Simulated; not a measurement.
## Ir in the simple cubic structure (space group Pm-3m, No. 221; a hypothetical phase, not in the database extracts checked)

```yaml
crystal:
  lattice:
    - [2.54053, 0.00000, 0.00000]
    - [0.00000, 2.54053, 0.00000]
    - [0.00000, 0.00000, 2.54053]
  atoms:
    - { symbol: Ir, position: [0.00000, 0.00000, 0.00000] }
```

Method: PBEsol (PAW, no spin-orbit coupling). k-mesh 18×18×18 (Γ-centred); smearing 0.05 eV (Fermi–Dirac).

| Item | Result |
|---|---|
| Volume per atom | 16.40 Å³ |
| Density | 19.47 g/cm³ |
| Band gap | zero |
| Total energy | -11797.931 eV/atom (σ→0; compares only within this code and set-up) |

No phonon test of stability was made. All final runs are without spin polarisation.
